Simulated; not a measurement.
# AgCl with two functionals, Cl → P

Take AgCl in the rock salt structure (space group Fm-3m, No. 225; a = 5.6115 Å) as the base.

(Cell as relaxed with PBE.)

Levels (PAW): PBE (420 eV, scalar-relativistic without spin-orbit coupling); r2SCAN (500 eV, no SOC).

Each level relaxes its own structure.

```
base                      PBE    r2SCAN
-------------------  --------  --------
volume per atom      22.09 Å³  21.31 Å³
lattice parameter a   5.611 Å   5.545 Å
band gap              0.92 eV   1.48 eV
```

One thing is altered: P takes the place of Cl on all its sites; the structure is relaxed again.

```csv
quantity,PBE,r2SCAN
volume per atom,17.99 Å³,17.73 Å³
band gap,zero,zero
```

PBE's volume per atom lies 0.26 Å³ above r2SCAN's (1.4 %); the two agree on the band gap. Neither level is exact; r2SCAN is the comparison here, not a measurement.

Whether these cells are dynamically stable was not tested. As relaxed here, AgP is a hypothetical phase, not in the database extracts checked. All final runs are without spin polarisation.
